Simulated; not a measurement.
## Band gap of In₂SeS (model structure, from the Cd2SeS type, P3m1, No. 156) at several levels of theory

No measured value is used here.

```csv
level (code),value (eV)
LDA,___
PBE+SOC,0.44 (indirect)
PBEsol+SOC,0.37 (indirect)
r²SCAN+SOC,0.74 (indirect)
HSE06,1.01
```

Complete the blanks.


- LDA, value (eV): 0.32

Computed values are for a static lattice. Levels without +SOC have no spin–orbit coupling; where heavier elements are present it shifts gaps, mostly down, and can invert bands.  LDA, PBE+SOC, PBEsol+SOC, r²SCAN+SOC, HSE06: the gap is read on the k mesh or supercell of the run alone and can be too large. Values are at the PBEsol cell. Cutoffs and k meshes differ between the levels. The program's density-functional and Hartree–Fock values are scalar-relativistic unless marked +SOC, with PAW data made under PBE.

A model structure was made by putting elements into a prototype or built by hand; it is no filed structure, need not be a known phase, and can be a saddle point held by its symmetry.
